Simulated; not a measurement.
Element substitutions in WO2

Take WO2 in the rutile structure (space group P4_2/mnm, No. 136) as the base.

```xyz
6
Lattice="4.9549 0.0000 0.0000 0.0000 4.9549 0.0000 0.0000 0.0000 2.6710" Properties=species:S:1:pos:R:3 pbc="T T T"
W      0.0000     0.0000     0.0000
W      2.4775     2.4775     1.3355
O      3.8660     3.8660     1.3355
O      1.0889     1.0889     1.3355
O      3.5664     1.3886     0.0000
O      1.3886     3.5664     0.0000
```

Each row replaces one element on all its sites; cell and atoms are relaxed.

Computed with PBEsol/PAW, spin-orbit coupling left out.

```csv
case,density,c/a ratio
base,10.93 g/cm³,0.539
O → C,9.32 g/cm³,0.617
O → S,7.63 g/cm³,0.544
W → B,[?],[?]
```

Question: What belongs in the blanks?

Answer: 
- W → B, density: 3.72 g/cm³
- W → B, c/a ratio: 0.603

Stability against distortions was not tested. As relaxed here, WC2, WS2 and BO2 are hypothetical phases, not in the database extracts checked. No Hubbard U is applied, and correlation can decide whether such a compound is a metal. The base started in a 6-atom P2_1/c cell and relaxed to P4_2/mnm at this level. This cell is too short along the W chains to hold the W–W pairs of real WO2, which is a monoclinic distortion of rutile, so the base is an idealised, undistorted form. The final runs are not spin-polarised. WC2, WS2 and BO2 have a high density of states at the Fermi level and may be magnetic at this level.
